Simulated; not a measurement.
Pressure series in CaF2

The reference is CaF₂ in the fluorite structure (space group Fm-3m, No. 225; a = 5.420 Å).

Cell and atoms are relaxed at each pressure.

All numbers come from PBEsol, no spin-orbit coupling, earlier PAW set.

Notes on the quantities. band gap: an upper bound: an edge found on the path is not a true extremum; the base alone.

```json
[
 {"case": "base", "band gap": "7.25 eV", "shortest interatomic distance": "2.347 Å"},
 {"case": "pressure −2 GPa", "band gap": "7.10 eV", "shortest interatomic distance": "2.366 Å"},
 {"case": "pressure −1 GPa", "band gap": "7.18 eV", "shortest interatomic distance": "2.356 Å"},
 {"case": "pressure 3 GPa", "band gap": "7.44 eV", "shortest interatomic distance": "2.322 Å"},
 {"case": "pressure 7 GPa", "band gap": "7.66 eV", "shortest interatomic distance": "2.294 Å"},
 {"case": "pressure 15 GPa", "band gap": "8.04 eV", "shortest interatomic distance": "2.248 Å"},
 {"case": "pressure 30 GPa", "band gap": "8.60 eV", "shortest interatomic distance": "[?]"},
 {"case": "pressure 50 GPa", "band gap": "8.80 eV", "shortest interatomic distance": "2.127 Å"},
 {"case": "pressure 75 GPa", "band gap": "8.97 eV", "shortest interatomic distance": "2.073 Å"},
 {"case": "pressure 100 GPa", "band gap": "9.10 eV", "shortest interatomic distance": "2.032 Å"}
]
```

### Question
Complete the table.

### Answer

- pressure 30 GPa, shortest interatomic distance: 2.186 Å

Load acts through the strain it causes; cell and atoms are relaxed under it. No phonon test of stability was made. Every row keeps the fluorite structure, and no other phases were tried. Real CaF₂ turns to the denser cotunnite structure under pressure, so the high-pressure rows describe a hypothetical fluorite phase.
